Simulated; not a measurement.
Response to strain in Na3Sb

The parent structure is Na$_{3}$Sb (space group P6_3/mmc, No. 194).

Space group P6₃/mmc (No. 194); a = b = 5.312 Å, c = 9.453 Å, α = β = 90.00°, γ = 120.00°

```csv
atom,site,symmetry,x,y,z
Sb,2c,-6m2,0.3333,0.6667,0.2500
Na,2b,-6m2,0.0000,0.0000,0.2500
Na,4f,3m.,0.6667,0.3333,0.0824
```

Strains are applied to the cell and any free atomic positions relax.

Level of theory: PBEsol, PAW, 420 eV (no spin-orbit coupling).

Notes on the quantities. energy relative to the base: free energy F.

| isotropic strain (%) | energy relative to the base (meV/atom) |
|---|---|
| -3 | 16.5 |
| -2.25 | 9.0 |
| -1.5 | ? |
| -0.75 | 1.0 |
| 0 | 0.0 |

Q: Fit ΔE = Aε² + Bε³ (ε in %) to the rows shown and predict the withheld row.

A: Least squares on the printed values gives A = 1.63 and B = -0.068 meV/atom (largest residual 0.1 meV/atom); this predicts 3.9 meV/atom, and the run gives 3.9 meV/atom, in agreement.

Whether these cells are dynamically stable was not tested.
